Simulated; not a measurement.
Consider WN (space group P-6m2, No. 187; a = 2.842 Å, c = 2.878 Å; relaxed with 0.1 eV smearing).

Structures relaxed with PBEsol/PAW, scalar-relativistic without spin-orbit coupling.

Base:

Simulated powder pattern, Cu Kα, λ = 1.54184 Å (kinematic, ideal powder, no thermal factors, no anomalous dispersion; the 14 strongest lines at most, above 2 %, up to 2θ = 90°):

| 2θ (°) | I/Imax (%) | hkl |
|---|---|---|
| 31.08 | 45 | (001) |
| 36.51 | 97 | (100) |
| 48.69 | 100 | (101) |
| 64.80 | 7.5 | (002) |
| 65.72 | 22 | (110) |
| 74.47 | 25 | (111) |
| 76.73 | 24 | (102) |
| 77.59 | 12 | (200) |
| 85.91 | 21 | (201) |

One thing is altered: every lattice vector is stretched by 5.01 %; the atoms relax in the strained cell.

Q: Where do the lines fall after the change?

A: 
Simulated powder pattern, Cu Kα, λ = 1.54184 Å (kinematic, ideal powder, no thermal factors, no anomalous dispersion; the 14 strongest lines at most, above 2 %, up to 2θ = 90°):

```csv
2θ (°),I/Imax (%),hkl
29.56,43,(001)
34.71,95,(100)
46.22,100,(101)
61.36,7.6,(002)
62.22,22,(110)
70.37,25,(111)
72.46,24,(102)
73.26,12,(200)
80.92,20,(201)
```

The indices refer to the base's conventional cell; one index is shown for lines that coincide.

Stability against distortions was not tested. All final runs are without spin polarisation.
